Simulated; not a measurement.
The parent structure is TiO$_{2}$ in the rutile structure (space group P4_2/mnm, No. 136; a = 4.643 Å, c = 2.964 Å). Axes: x, y, z lie along a, b, c of the conventional cell.

All numbers come from an electronic-structure code, PBE, PAW, cutoff 420 eV, no SOC.

One thing is altered: a pure shear with ε_xz = ε_zx = 0.0200, atoms relaxed at fixed cell.

Q: What does the calculation give for the largest internal atomic displacement after the change?

A: The largest internal atomic displacement comes out as 0.017 Å.

Q: What happens to the stress?

A: The stress (xx, yy, zz, yz, xz, xy; compression positive) comes out as (0.15, 0.19, 0.03, 0.00, -4.61, 0.00) GPa.

The cells carry an imposed strain or load. Stability against distortions was not tested. All final runs are without spin polarisation.
